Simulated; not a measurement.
Consider a (110) superlattice of 7 layers of GaSb and 7 of CuI (both in the zinc blende type), in-plane lattice that of InP; the cell holds Ga7Sb7Cu7I7.

Method: PBE (plane waves to 420 eV, PAW). Scalar-relativistic, without spin–orbit coupling; with elements this heavy it can move edges by tenths of an eV. Its k-point mesh 7×5×1, Fermi–Dirac width 0.01 eV.

Task: Predict its period and gap.

Result: 
```
Quantity                                                                                          Result
-----------------------------------------------------------------------  -------------------------------
period                                                                                           31.28 Å
in-plane lattice vector                                                                          4.215 Å
strain of bulk GaSb held on this lattice, in plane and along the normal  -4.09 and -4.17 %, then +2.89 %
strain of bulk CuI held on this lattice, in plane and along the normal   -1.96 and -2.04 %, then +1.73 %
PBE gap of the superlattice over the mesh and listed points off it                         under 0.05 eV
```
